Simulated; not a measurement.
```xyz
10
Lattice="5.2534 0.0000 0.0000 2.6267 4.5495 0.0000 2.6267 -1.5165 4.5736" Properties=species:S:1:pos:R:3 pbc="T T T"
Li     5.2534     3.0330     0.5031
Li     5.2534     0.0000     2.7899
Nb     5.2534     3.0330     4.3480
Nb     2.6267     1.5165     2.0612
O      8.8496     2.7926     3.4888
O      3.2470     0.0388     3.4888
O      6.2901     1.7181     3.4888
O      4.2838     1.2761     1.2020
O      1.5900     0.2016     1.2020
O      7.2597     3.0718     1.2020
```

No spin polarisation.

Calculations: r2SCAN, no spin-orbit coupling, earlier PAW set. Γ-centred 8×8×8 mesh, Fermi–Dirac width 0.05 eV.

Problem. Predict the mean in-plane stress (compression positive).

Solution. -4.7 GPa.

Problem. What is the computed space group?

Solution. R3c (No. 161).

The cells carry an imposed strain or load. Whether these cells are dynamically stable was not tested. The cell was made from LiNbO3 (space group R3c, No. 161) by this change: biaxial strain +2.27 %, plane normal [001], relaxed out of plane.
